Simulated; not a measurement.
Results of LDA (PAW) for SrO2 (I4/mmm, No. 139; cell taken from a computed entry).

Run with plane-wave cutoff 520 eV, 14×14×14 k mesh, Fermi–Dirac smearing 0.01 eV, scalar-relativistic PAW data made under PBE.

Cell (relaxed at this level):

```xyz
3
Lattice="-1.7377 1.7377 3.2304 1.7377 -1.7377 3.2304 1.7377 1.7377 -3.2304" Properties=species:S:1:pos:R:3 pbc="T T T"
Sr     0.0000     0.0000     0.0000
O      0.0000     0.0000     2.5017
O      0.0000     0.0000     3.9591
```

What does this level give for the band gap, Γ–Γ gap and bulk modulus B0?


- band gap = 2.53 eV (on the SCF k mesh)
- Γ–Γ gap = 5.12 eV
- bulk modulus B0 = 100 GPa

Note: the relaxation could not lower the start's symmetry, so the cell can be a saddle point above a distorted one; the bulk modulus is −V dP/dV from two relaxed cells at ±2 % in volume.

Spin–orbit coupling is not included.

Computed values are for the static lattice.

Computing time: very roughly 70 core-seconds.
